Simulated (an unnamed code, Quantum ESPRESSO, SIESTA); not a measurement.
**One structure in several programs: YSF (P1, 6 atoms in the cell)**

Self-consistent single point, at a second geometry (atoms moved at random). First geometry:

```xyz
6
Lattice="3.7647 0.0000 0.0000 0.0000 3.7647 0.0000 0.0000 0.0000 6.8117" Properties=species:S:1:pos:R:3 pbc="T T T"
Y      0.0000     1.8823     1.5478
Y      1.8823     0.0000     5.2638
S      0.0000     1.8823     4.3974
S      1.8823     0.0000     2.4143
F      0.0000     0.0000     0.0000
F      1.8823     1.8823     0.0000
```

Second geometry:
```xyz
6
Lattice="3.7647 0.0000 0.0000 0.0000 3.7647 0.0000 0.0000 0.0000 6.8117" Properties=species:S:1:pos:R:3 pbc="T T T"
Y      0.0260     1.9308     1.4789
Y      1.9525    -0.0493     5.3008
S     -0.0155     1.8770     4.4153
S      1.8393    -0.0185     2.4080
F     -0.0243     0.0123     0.0295
F      1.8691     1.8947    -0.0092
```

Shared settings, as the unnamed code writes them: kpoints.mp_grid.grid = 6 6 4; scf.occupations.method = fixed. Potentials and cutoffs stand in the table.

```tsv
code	model	ΔF from the first geometry (meV/atom)	pressure (GPa)	largest force (eV/Å)	gap on the mesh (eV)	cutoff
SIESTA	GGA PBEsol, numerical atomic orbitals TZP, PseudoDojo PBEsol standard norm-conserving potentials (rewritten from UPF to PSML)	15.2	-3.06	0.929	1.315	grid 300 Ry
unnamed code	PBEsol, default PAW files made with PBE	15.7	-1.81	0.946	1.349	default
Quantum ESPRESSO	PBEsol, SSSP 1.1.2 efficiency (PBE) pseudopotentials	15.9	-1.65	0.955	1.341	40 Ry
```

Size of the force on each atom (eV/Å): Sizes of forces hide their directions.

| code | Y1 | Y2 | S3 | S4 | F5 | F6 |
|---|---|---|---|---|---|---|
| SIESTA | 0.929 | 0.822 | 0.423 | 0.460 | 0.260 | 0.138 |
| unnamed code | 0.946 | 0.833 | 0.355 | 0.411 | 0.230 | 0.112 |
| Quantum ESPRESSO | 0.955 | 0.841 | 0.356 | 0.412 | 0.231 | 0.113 |

Gaps are read on the mesh.

The spread over the programs that give each value: ΔF from the first geometry within 0.7 meV/atom; pressure within 1.41 GPa; largest force within 0.026 eV/Å; gap on the mesh within 0.034 eV.

SIESTA uses small atom-centred bases, whose incompleteness enters pressures, forces and empty levels differently from a plane-wave cutoff. The unnamed code's pressure is given at a fixed set of plane waves, as the other plane-wave codes print theirs; with its correction for the finite basis it is -1.54 GPa (the shift of 0.27 GPa shows how far the cutoff is from converged). In the pressure, SIESTA (by 1.33) lies more than 1 GPa from the median of the plane-wave programs. In the force vectors, SIESTA (by 0.094) lies more than 0.08 eV/Å from the median of the plane-wave programs.

The starting cell comes from a database of computed structures (which also holds hypothetical and non-ambient phases and stackings), without a prior relaxation at this level. Its lattice was rescaled by a random factor within 2.5 % of one. For this run, on top of that: atoms moved at random.

Left out of this page: CP2K (unsound by tests on forces, stress, charge or solver warnings).

Keys are those of the unnamed code.
